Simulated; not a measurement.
Bader charge (e) of the atoms of the slab's upper half, from the top down, for a constructed model of the (100) surface of fcc Ag, a layer of Mn in place of the second plane (bottom of the slab: a bare face, its two planes held).

All values below come from PBE (plane waves to 420 eV, PAW).

Slab: 6 atoms, 10.3 Å thick at the start (thin: gaps and levels are the slab's own); k 13x13x1, smearing 0.1 eV, dipole-corrected; 2 atoms held, the rest relaxed; start symmetry kept, larger cells not searched; spin-polarised, ending with about 4.1 μB a cell; orders that need a larger cell were not tried, no spin-orbit, no U. It is one candidate, not shown to be the stable structure of the face.

**Question.** The atoms and their depths (Å) are Ag6 0.00, Mn5 1.88, Ag4 3.79. Give the Bader charge (e) of each.

**Answer.** Ag6 -0.30, Mn5 0.58, Ag4 -0.28.
